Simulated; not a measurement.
**Worked example: self-consistent single point of BeTe (F-43m, 2 atoms in the cell) in the unnamed code**

Level of theory: HSE06, PAW files made with PBE (plane waves; the unnamed code).

The input file:

Unnamed-code input:
```yaml
# BeTe
crystal:
  lattice:
    - [0.000000, 2.783042, 2.783042]
    - [2.783042, 0.000000, 2.783042]
    - [2.783042, 2.783042, 0.000000]
  atoms:
    - { symbol: Be, position: [0.000000, 0.000000, 0.000000] }
    - { symbol: Te, position: [0.750000, 0.750000, 0.750000] }
basis:
  ecutwfc: 420.0
kpoints:
  mp_grid: { grid: [5, 5, 5] }
hamiltonian:
  xc: hse06
  pseudopotentials: { paw: { folder: ./paw }, kind: paw }
scf:
  occupations: { method: fermi_dirac, width: 0.01 }
output:
  forces: true
  eigenvalues: true
  stress: true
```

The program printed (abridged):

```
WARN output.stress: scf.convergence.dr2_threshold = 1e-7 eV (the SCF's general default) is looser than the 2e-10 eV advised for a printed stress (1e-10 eV for …
WARN output.stress: scf.exx.energy_threshold = 1e-6 eV is looser than the 2e-8 eV advised for a stress under a hybrid functional (1e-8 eV for each atom of the …
WARN dft: RAYON_NUM_THREADS=1 ignored (pool sized by the plan → 1); use --threads N
Pseudopotentials: kind: paw
Pseudopotential: Be, paw, valence charge 2
Pseudopotential: Te, paw, valence charge 16
Crystal: 2 atoms, lattice volume = 43.111 Å³
Basis set: ecut = 420 eV, 869 PW (Γ), exchange–correlation on 54×54×54 points (8 copies of the dense FFT grid, shifted against one another)
Bands: 13, of which v1, the nominal top of the filled ones, is band 9 counted from 1 (8 counted from 0)
Symmetry: 24 space group operations
Space group: F-43m (ITA 216), of the structure as read, at distance tolerance 3.5e-5 Å
k-points: 10 of 125 (time reversal used)
PAW frozen core: Be, regenerated for the run's functional, and the local potential with it
PAW frozen core: Te, regenerated for the run's functional, and the local potential with it
Initial density: superposition of atomic densities (chi_scale 0.1, normalization cell, long waves kept (reshape's long-wave potential 0.00 eV rms))
Initial wavefunctions: pseudopotential atomic-orbital guess
Eigensolver: davidson
Functional: x = pbe(κ = 0.804, μ = 0.2195149727645171), c = pbe(β = 0.06672455060314922), warm-up for x = pbe(κ = 0.804, μ = 0.2195149727645171) + 0.25 (exact − pbe) at short range (hse, ω = 0.20786987370883472 Å⁻¹), c = pbe(β = [...]
   [... inner SCF lines left out ...]
SCF 1 stopped early in 4 iterations: F = -7073.493676 eV  dr2 = 2.23e-4
Functional: x = pbe(κ = 0.804, μ = 0.2195149727645171) + 0.25 (exact − pbe) at short range (hse, ω = 0.20786987370883472 Å⁻¹), c = pbe(β = 0.06672455060314922); HSE06 as pw.x's `hse` composes it (authors' and Libxc's form: `xc: wpbeh`)
Exchange kernel: α = 0.2500, screened, ω = 0.2079 Å⁻¹, Wigner–Seitz truncation, v(0) = 1043.5106 eV·Å³, q-mesh 5×5×5, nearest image of the exchange supercell L = 19.68 Å, pair-density grid 15×15×15, without the augmentation charges, whose exchange [...]
SCF 2 stopped early in 5 iterations: F = -7078.248874 eV  dr2 = 4.17e-7
hybrid outer 1: dexx = +2.558e-3 eV, tail = 1.08e-5 eV
Exchange kernel: α = 0.2500, screened, ω = 0.2079 Å⁻¹, Wigner–Seitz truncation, v(0) = 1043.5106 eV·Å³, q-mesh 5×5×5, nearest image of the exchange supercell L = 19.68 Å, pair-density grid 15×15×15, without the augmentation charges, whose exchange [...]
SCF 3 converged in 3 iterations: F = -7078.248869 eV  dr2 = 5.76e-9
hybrid outer 2: dexx = +1.159e-7 eV, tail = 1.65e-8 eV, Δε = 1.18e-3 eV (about 8.30e-5 eV left of the loop's levels)
hybrid SCF converged: 2 outer / 8 inner (+4 warm-up), last move |dexx| = 1.16e-7 eV, tail = 1.65e-8 eV
Stability not checked (fock_operator)
Free energy (F): -7078.248869 eV
Frozen-core exchange: fock
Harris-Foulkes:  -7078.248869 eV  (|F-HF|=3.74e-9)
Internal energy: -7078.248869 eV  (E = F + TS)
E sigma→0 (E₀):  -7078.248869 eV
Fermi energy:    8.774890 eV
--- Per-component energies (eV) ---
  E_band       = -296.293124
  E_kinetic    = 192.762352
  E_local      = -1706.630230  (includes V_loc(G=0)·N_el)
  E_nonlocal   = 70.292047
  E_hartree    = 854.708720
  E_xc         = -114.708463
  E_vxc        = -98.166918  (∫ρ·V_xc dr)
  E_exx        = -48.060101  (= α·E_x^exact, valence–valence)
  E_paw        = -4718.080789  (= ΣΔE_a)
  E_vpaw       = -367.850046  (= ΣTr[D̂ρ^β])
  E_aug_tail   = 0.000086  (compensation charges beyond the density's cutoff)
  E_ewald      = -1608.343225
  E_core_change = -0.189266  (= ΣΔE_core)
  E_smearing   = -0.000000  (= −TS)
  E_closure    = -0.000000  (closes the sum)
  Σ components = -7078.248869   (vs F -7078.248869, Δ=-9.09e-13)
--- Forces (eV/Å), atoms counted from 1 ---
  atom   1  Be    -0.00000000     0.00000000     0.00000000
  atom   2  Te     0.00000000     0.00000000     0.00000000
  max |Σ_I F_I| component: 2.78e-16 eV/Å
--- Stress (GPa, compression-positive) ---
        2.375240       0.000000      -0.000000
        0.000000       2.375240       0.000000
       -0.000000       0.000000       2.375240
  P = ⅓ Tr σ = 2.3752 GPa (23.752 kbar)
  The stress holds the Pulay correction. Without it, at fixed plane waves, as pw.x and ABINIT print it: P = 2.3521 GPa
--- Band table (eV; the first three rows and the last of 10) ---
  k-point 0: bands = ["-31.2005", "-31.2005", "-31.2005", "-31.1821", "-31.1821", "-6.3149", "7.4306", "7.4306", "7.4306", "11.8705", "11.8705", "11.8705", "12.5003"]
  k-point 1: bands = ["-31.1995", "-31.1990", "-31.1990", "-31.1818", "-31.1818", "-5.8804", "4.6087", "6.8710", "6.8710", "11.7753", "12.6426", "12.6426", "15.0246"]
  k-point 2: bands = ["-31.1979", "-31.1971", "-31.1971", "-31.1810", "-31.1810", "-4.9149", "1.5839", "6.2338", "6.2338", "11.4821", "12.9325", "12.9325", "16.3006"]
  k-point 9: bands = ["-31.1986", "-31.1957", "-31.1927", "-31.1828", "-31.1799", "-4.2486", "2.1409", "3.4268", "4.4862", "12.7282", "13.2692", "13.9868", "16.9867"]
```

The run converged, with 12 iterations in all over 3 SCF loops.

The starting cell comes from a database of computed structures (which also holds hypothetical and non-ambient phases and stackings), without a prior relaxation at this level. Its lattice was rescaled by a random factor within 2.5 % of one. Spin-orbit coupling is off. The unnamed code's pressure includes its estimate of the finite-basis (Pulay) stress. A band gap read from the levels on this 5×5×5 mesh is too large: another mesh or the band path of this cell gives a smaller one.
